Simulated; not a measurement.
A structure of InS on GaSe (the planes next to the gap being Se below and S above; InS a predicted or substrate-bound sheet, here free; layers strained to one cell) off equilibrium:

```xyz
8
Lattice="3.7709 0.0000 0.0000 -1.8855 3.2657 0.0000 0.0000 0.0000 31.1000" Properties=species:S:1:pos:R:3 pbc="T T T"
Se     1.8855     1.0886     9.0000
Ga     0.0000     2.1771    10.1700
Ga     0.0000     2.1771    12.6300
Se     1.8855     1.0886    13.8000
S      0.0000     0.0000    16.9000
In     0.0000     2.1771    18.0900
In     0.0000     2.1771    20.9100
S      0.0000     0.0000    22.1000
```

All values below come from PBE (plane waves to 420 eV, PAW). Spin–orbit coupling is left out. Its k-point mesh 9×9×1, Fermi–Dirac width 0.01 eV. A dipole correction is on.

### Question
What forces act on the atoms (eV/Å, in the order given)?

### Answer
| atom | Fx | Fy | Fz |
|---|---|---|---|
| Se1 | 0.000 | 0.000 | -0.170 |
| Ga2 | 0.000 | 0.000 | 0.116 |
| Ga3 | 0.000 | 0.000 | -0.136 |
| Se4 | 0.000 | 0.000 | 0.051 |
| S5 | 0.000 | 0.000 | -0.477 |
| In6 | 0.000 | 0.000 | 0.593 |
| In7 | 0.000 | 0.000 | -0.557 |
| S8 | 0.000 | 0.000 | 0.580 |
